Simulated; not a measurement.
We look at the energy change from cell B to cell A (net 1 Fe added, other atoms rearranged, in a slab cell with one atom a plane). Reaction: cell B + Fe (bcc) → cell A. The sign is products less reactants.

Cell A: a stack of composition Fe3Cu6 built on Cu (fcc, Fm-3m) (100), with 6 atoms on that crystal's sites, 9 atoms, square cell of 2.57 Å (6.6 Å²), symmetry P4mm within 0.02 Å, 14.6 Å thick under 16 Å of vacuum, in-plane vectors held at the crystal's, which may strain the added film; planes from bottom to top: Cu × 6 | Fe × 3; spin state with PBE: parallel moments, net moment 8.2 μB a cell, k-point mesh 18×18×1.
```xyz
9
Lattice="2.5661 0.0000 0.0000 0.0000 2.5661 0.0000 0.0000 0.0000 30.5159" Properties=species:S:1:pos:R:3 pbc="T T T"
Cu     0.0000     0.0000     8.0134
Cu     1.2830     1.2830     9.7719
Cu     0.0000     0.0000    11.5935
Cu     1.2830     1.2830    13.4085
Cu     0.0000     0.0000    15.2201
Cu     1.2830     1.2830    17.0427
Fe     0.0000     0.0000    18.8852
Fe     1.2830     1.2830    20.7762
Fe     0.0000     0.0000    22.6100
```

Cell B: a stack of composition Fe2Cu6 built on Cu (fcc, Fm-3m) (100), with 6 atoms on that crystal's sites, 8 atoms, square cell of 2.57 Å (6.6 Å²), symmetry P4mm within 0.02 Å, 12.7 Å thick under 16 Å of vacuum, in-plane vectors held at the crystal's, which may strain the added film; planes from bottom to top: Cu × 6 | Fe × 2; spin state with PBE: parallel moments, net moment 5.6 μB a cell, k-point mesh 18×18×1.
```xyz
8
Lattice="2.5661 0.0000 0.0000 0.0000 2.5661 0.0000 0.0000 0.0000 28.7014" Properties=species:S:1:pos:R:3 pbc="T T T"
Cu     1.2830     1.2830     8.0260
Cu     0.0000     0.0000     9.7841
Cu     1.2830     1.2830    11.6059
Cu     0.0000     0.0000    13.4223
Cu     1.2830     1.2830    15.2362
Cu     0.0000     0.0000    17.0595
Fe     1.2830     1.2830    18.9147
Fe     0.0000     0.0000    20.7568
```

Reference: Fe (bcc, Im-3m), 1 atom in the cell; spin state with PBE: net moment 2.2 μB a cell, k-point mesh 30×30×30 on the run's own vectors. Conventional cell: a = b = c = 2.8316 Å, α = β = γ = 90.00°.

All numbers come from an electronic-structure code, plane waves with PAW, its PAW set soft_1, cutoff 420 eV. The structures are at rest with PBE, within the held lattices. Neutral cells; Fermi-Dirac smearing of at most 0.10 eV in the solids, energies taken to zero width. A dispersion term (D3(BJ), or D4 for r2SCAN) was computed beside these levels and is taken off wherever the name lacks it. Space groups of crystals are read within 0.01 Å. No zero-point or thermal terms. Cells are local rest points, mostly with their start's symmetry. No search over spin orders was made beyond those shown. No correction for cell size. Cell A has symmetry P4mm within 0.02 Å and got no random move, so less symmetric positions, which may lie lower, weren't tried. Cell B has symmetry P4mm within 0.02 Å and got no random move, so less symmetric positions, which may lie lower, weren't tried.

**Question.** Predict the value from PBE.

**Answer.** 0.16 eV, for cell B + Fe (bcc) → cell A.
